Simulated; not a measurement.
Terminations of the (0001) surface of hcp Ti, measured from the surface 'clean 1x1'. Atoms come from or go to: Ag: fcc Ag, Au: fcc Au, Cr: bcc Cr, antiferromagnetic, Ga: alpha gallium, I: ½ I2(g), Pd: fcc Pd, Ru: hcp Ru, S: ⅛ S8(g), Si: silicon, Ti: hcp Ti, Zn: hcp Zn. ΔE is the energy of forming the row's surface from that one (negative: more stable at these reservoirs); the vacuum level's shift is aligned on the shared bottom. No zero-point or thermal terms. These are constructed structures in small cells; real faces may alloy, dewet or reconstruct in larger ones, and not all known structures of the face are among them. Slabs of about 12 Å with all that they carry, Fermi-Dirac smearing of 0.1 eV. Bottom of the slabs: a bare face, its two planes held. Relaxed from the named starts with such symmetry as they have, on meshes of like density; energies extrapolated to zero smearing; no spin-orbit coupling, no U. Spin-polarised runs, if any, are marked in brackets, and their order is one that fits the cell; the others, the clean face among them, ran without spin. In the spin-polarised runs the outer Ti plane of the bare bottom face carries about 0.5 μB an atom, which counts in the cell's moment and which the runs without spin leave out. A dash marks a value that is undefined for that row (no clear gap, or no work function of a gapped slab) or was not read reliably on its mesh.

Calculation: PBE (plane waves to 420 eV, PAW).

```csv
surface,atoms added per 1x1,ΔE per 1x1 (eV),shift of the vacuum level (eV),work function (eV)
a pseudomorphic layer of Ga in the other hollow,+1 Ga,-0.87,0.19,4.57
"a layer of Cr in place of the second plane [spin, 0.3 μB a cell]","+1 Cr, -1 Ti",0.56,-0.27,3.99
a pseudomorphic layer of Au in the host's stacking,+1 Au,?,-0.28,4.11
one added row of Ti in 3,+0.333 Ti,0.18,-0.93,3.46
a layer of Ru in place of the second plane,"+1 Ru, -1 Ti",-0.43,-0.25,4.14
a pseudomorphic layer of Pd in the other hollow,+1 Pd,-1.29,-0.24,4.14
"a layer of Cr in place of the third plane [spin, 3.3 μB a cell]","+1 Cr, -1 Ti",0.71,0.05,4.31
a pseudomorphic layer of Si in the host's stacking,+1 Si,-0.33,0.70,5.09
"p(2x2) layer of I, one a cell, on the site that continues the host's stacking",+0.25 I,-0.68,-0.40,3.99
a pseudomorphic layer of Zn in the other hollow,+1 Zn,-0.45,0.03,4.42
"(√3x√3)R30° surface alloy, Ag on one Ti site of the top plane","+0.333 Ag, -0.333 Ti",?,-0.24,4.15
"(√3x√3)R30° layer of S, one a cell, on the site that continues the host's stacking",+0.333 S,?,0.30,4.69
```

Task: Fill in the missing entries.

Result: 
- a pseudomorphic layer of Au in the host's stacking, ΔE per 1x1 (eV): -0.93
- (√3x√3)R30° surface alloy, Ag on one Ti site of the top plane, ΔE per 1x1 (eV): -0.11
- (√3x√3)R30° layer of S, one a cell, on the site that continues the host's stacking, ΔE per 1x1 (eV): -1.13
